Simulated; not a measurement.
An input (PBE (plane waves to 420 eV, PAW, no SOC)):

Input:
```yaml
crystal:
  lattice:
    - [0.0079866621, 2.7540214161, 2.7540214161]
    - [2.7540214161, 0.0079866621, 2.7540214161]
    - [2.7620080782, 2.7620080782, 0]
  atoms:
    - { symbol: Mg, position: [0, 0, 0] }
    - { symbol: Se, position: [0.5, 0.5, 0.5] }
basis: { ecutwfc: 420, ecutrho_ratio: 4, xc_grid: 2, fft_grid_basis: typed }
kpoints: { mp_grid: { grid: [10, 10, 10] } }
hamiltonian:
  xc: pbe
  dispersion: none
  pseudopotentials: { kind: paw }
scf: { occupations: { method: fermi_dirac, width: 0.05 }, convergence: { dr2_threshold: 0.0000000002 } }
relax: { f_tol: 0.005, max_steps: 50 }
output: { forces: true, stress: true }
checkpoint: { write: state.ck, write_every: 1000 }
```

Question: Which symmetry and how many k-points will the program report, and about how many plane waves at Γ?

Answer: Space group Immm (ITA 71) with 8 operations, k-points 171 of 1000, and 869 plane waves at Γ.

The cells carry an imposed strain or load. No phonon test of stability was made. The cell was made from MgSe in the rock salt structure (space group Fm-3m, No. 225) by this change: tensor shear ε_xy = +0.29 %.
